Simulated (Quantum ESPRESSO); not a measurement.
**Worked example: self-consistent single point of VO (R-3m, 4 atoms in the cell) in Quantum ESPRESSO**

Computed with PBEsol, PseudoDojo standard norm-conserving (PBESOL) pseudopotentials (plane waves; Quantum ESPRESSO).

Input:

```fortran
&CONTROL
 calculation = 'scf'
 prefix = 'run'
 outdir = './out'
 pseudo_dir = './'
 tprnfor = .true.
 tstress = .true.
/
&SYSTEM
 ibrav = 0
 nat = 4
 ntyp = 2
 ecutwfc = 85
 occupations = 'smearing'
 smearing = 'fermi-dirac'
 degauss = 0.00147
 nspin = 2
 starting_magnetization(1) = 0.154
/
&ELECTRONS
 conv_thr = 1.0d-9
 mixing_beta = 0.2
/
ATOMIC_SPECIES
V     50.9415  V.upf
O     15.9990  O.upf
ATOMIC_POSITIONS {alat}
V     0.0000000000    0.0000000000    1.3995693140
V     0.0000000000    0.0000000000    0.0000000000
O     0.0000000000    0.0000000000    0.6997846570
O     0.0000000000    0.0000000000    2.0993539711
K_POINTS {automatic}
6 6 6  0 0 0
CELL_PARAMETERS {angstrom}
   1.5985398563     0.9229174163     4.7872630000
  -1.5985398563     0.9229174163     4.7872630000
   0.0000000000    -1.8458348326     4.7872630000
```

Output (repeated stretches shortened):

```
     Found identity + ( -0.5000 -0.5000 -0.5000) symmetry
     This is a supercell, fractional translations are disabled
     Message from routine setup:
     using ibrav=0 with symmetry is DISCOURAGED, use correct ibrav instead
     G-vector sticks info
     --------------------
     sticks:   dense  smooth     PW     G-vecs:    dense   smooth      PW
     Sum        1503    1503    457                30269    30269    5141

     bravais-lattice index     =            0
     lattice parameter (alat)  =       9.6958  a.u.
     unit-cell volume          =     285.9706 (a.u.)^3
     number of atoms/cell      =            4
     number of atomic types    =            2
     number of electrons       =        38.00
     number of Kohn-Sham states=           23
     kinetic-energy cutoff     =      85.0000  Ry
     charge density cutoff     =     340.0000  Ry
     scf convergence threshold =      1.0E-09
     mixing beta               =       0.2000
     number of iterations used =            8  plain     mixing
     Exchange-correlation= PBESOL
                           (   1   4  10   8   0   0   0)

     crystal axes: (cart. coord. in units of alat)
               a(1) = (   0.311558   0.179878   0.933046 )
               a(2) = (  -0.311558   0.179878   0.933046 )
               a(3) = (   0.000000  -0.359757   0.933046 )

     reciprocal axes: (cart. coord. in units 2 pi/alat)
               b(1) = (  1.604836  0.926553  0.357253 )
               b(2) = ( -1.604836  0.926553  0.357253 )
               b(3) = (  0.000000 -1.853105  0.357253 )

     ./V.upf
     Pseudo is Norm-conserving + core correction, Zval = 13.0
     Using radial grid of 1536 points,  6 beta functions with:

     ./O.upf
     Pseudo is Norm-conserving + core correction, Zval =  6.0
     Using radial grid of  936 points,  5 beta functions with:

     atomic species   valence    mass     pseudopotential
     V                13.00    50.94150     V ( 1.00)
     O                 6.00    15.99900     O ( 1.00)

     Starting magnetic structure
     atomic species   magnetization
     V               0.154
     O               0.000

     12 Sym. Ops., with inversion, found

   Cartesian axes

     site n.     atom                  positions (alat units)
         1        V      tau(   1) = (   0.0000000   0.0000000   1.3995693  )
         2        V      tau(   2) = (   0.0000000   0.0000000   0.0000000  )
         3        O      tau(   3) = (   0.0000000   0.0000000   0.6997847  )
         4        O      tau(   4) = (   0.0000000   0.0000000   2.0993540  )

     number of k points=    32  Fermi-Dirac smearing, width (Ry)=  0.0015
                       cart. coord. in units 2pi/alat
        k(    1) = (   0.0000000   0.0000000   0.0000000), wk =   0.0046296
        k(    2) = (   0.0000000  -0.3088508   0.0595421), wk =   0.0277778
        k(    3) = (   0.0000000  -0.6177017   0.1190843), wk =   0.0277778
   [... 29 lines left out ...]

     Dense  grid:    30269 G-vectors     FFT dimensions: (  60,  60,  60)

     Initial potential from superposition of free atoms

     starting charge      37.9981, renormalised to      38.0000

     Self-consistent Calculation

     iteration #  1     ecut=    85.00 Ry     beta= 0.20
     Davidson diagonalization with overlap
     ethr =  1.00E-02,  avg # of iterations =  2.0

     total energy              =    -360.86360772 Ry
     estimated scf accuracy    <       0.48116411 Ry

     total magnetization       =     3.47 Bohr mag/cell
     absolute magnetization    =     3.47 Bohr mag/cell

     iteration #  2     ecut=    85.00 Ry     beta= 0.20
     Davidson diagonalization with overlap
     ethr =  1.27E-03,  avg # of iterations =  2.0

     total energy              =    -360.89098153 Ry
     estimated scf accuracy    <       0.08416637 Ry

     total magnetization       =     3.85 Bohr mag/cell
     absolute magnetization    =     3.85 Bohr mag/cell

     iteration #  3     ecut=    85.00 Ry     beta= 0.20
     Davidson diagonalization with overlap
     ethr =  2.21E-04,  avg # of iterations =  5.2

     total energy              =    -360.90859266 Ry
     estimated scf accuracy    <       0.03812204 Ry

     total magnetization       =     4.02 Bohr mag/cell
     absolute magnetization    =     4.02 Bohr mag/cell

   [... 44 blocks of this kind left out ...]

     iteration # 48     ecut=    85.00 Ry     beta= 0.20
     Davidson diagonalization with overlap
     ethr =  5.82E-12,  avg # of iterations =  1.1

     total energy              =    -360.92396576 Ry
     estimated scf accuracy    <          1.2E-09 Ry

     total magnetization       =     4.52 Bohr mag/cell
     absolute magnetization    =     4.52 Bohr mag/cell

     iteration # 49     ecut=    85.00 Ry     beta= 0.20
     Davidson diagonalization with overlap
     ethr =  3.11E-12,  avg # of iterations =  5.2

     Magnetic moment per site  (integrated on atomic sphere of radius R)
     atom   1 (R=0.177)  charge= 10.3953  magn=  1.7686
     atom   2 (R=0.177)  charge= 10.3953  magn=  1.7686
     atom   3 (R=0.177)  charge=  5.9109  magn=  0.0524
     atom   4 (R=0.177)  charge=  5.9109  magn=  0.0524

     End of self-consistent calculation

 ------ SPIN UP ------------

          k = 0.0000 0.0000 0.0000 (  3765 PWs)   bands (ev):

   -50.3339 -50.2889 -24.4706 -24.2852 -24.2852 -24.2413 -24.2413 -24.1644
    -6.2015  -4.9526   6.1172   7.9090   7.9090  10.0792  10.0792  10.4817
    12.9969  12.9969  13.5315  14.5255  14.5255  14.9974  14.9974

          k = 0.0000-0.3089 0.0595 (  3780 PWs)   bands (ev):

   -50.3272 -50.2882 -24.4422 -24.3173 -24.2907 -24.2843 -24.2525 -24.1785
    -5.9825  -5.0260   6.5279   7.9317   8.0307   8.7440   9.6366   9.8979
    13.0753  13.5978  13.9811  14.5866  14.8124  14.8438  14.8923

   [... 30 blocks of this kind left out ...]

 ------ SPIN DOWN ----------

          k = 0.0000 0.0000 0.0000 (  3765 PWs)   bands (ev):

   -48.2272 -48.1795 -22.3706 -22.1825 -22.1825 -22.1380 -22.1380 -22.0343
    -6.0365  -4.8232   6.5840   8.2796   8.2796  10.1917  10.1917  10.5823
    15.1023  15.1023  15.4280  15.9147  15.9147  16.3178  17.0074

          k = 0.0000-0.3089 0.0595 (  3780 PWs)   bands (ev):

   -48.2199 -48.1787 -22.3383 -22.2184 -22.1887 -22.1869 -22.1500 -22.0491
    -5.8219  -4.9004   6.9710   8.3006   8.3776   9.0423   9.8568  10.1266
    15.0749  15.6999  16.0788  16.1683  16.4658  16.6423  16.8201

   [... 30 blocks of this kind left out ...]

     the Fermi energy is    15.1133 ev

!    total energy              =    -360.92396576 Ry
     estimated scf accuracy    <          3.7E-10 Ry
     smearing contrib. (-TS)   =      -0.00059736 Ry
     internal energy E=F+TS    =    -360.92336840 Ry

     The total energy is F=E-TS. E is the sum of the following terms:
     one-electron contribution =    -104.70612467 Ry
     hartree contribution      =      73.29538908 Ry
     xc contribution           =     -62.01885918 Ry
     ewald contribution        =    -267.49377363 Ry

     total magnetization       =     4.52 Bohr mag/cell
     absolute magnetization    =     4.52 Bohr mag/cell

     convergence has been achieved in  49 iterations

     Forces acting on atoms (cartesian axes, Ry/au):

     atom    1 type  1   force =     0.00000000    0.00000000    0.00000000
     atom    2 type  1   force =     0.00000000    0.00000000    0.00000000
     atom    3 type  2   force =    -0.00000000    0.00000000    0.00000067
     atom    4 type  2   force =     0.00000000    0.00000000   -0.00000067

     Total force =     0.000001     Total SCF correction =     0.000006
     SCF correction compared to forces is large: reduce conv_thr to get better values

          total   stress  (Ry/bohr**3)                   (kbar)     P=     -213.99
  -0.00153625  -0.00000000   0.00000000         -225.99       -0.00        0.00
   0.00000000  -0.00153625   0.00000000            0.00     -225.99        0.00
   0.00000000  -0.00000000  -0.00129161            0.00       -0.00     -190.00

   JOB DONE.
```

The run converged in 49 iterations. At both k-points printed above, all 23 spin-up bands lie below the Fermi energy, so the default band count leaves no empty spin-up band there and may cut off occupied states. The energy, moment and pressure are provisional until checked with a larger `nbnd`.

The starting cell comes from a database of computed structures (which also holds hypothetical and non-ambient phases and stackings), without a prior relaxation at this level. The magnetic order is ferromagnetic, as reached from the typed start; antiferromagnetic orders were not tried, so this need not be the ground state. With a pressure of about -21 GPa the cell is away from its equilibrium volume at this level.

Cost on one core of a shared machine: roughly 20 min.
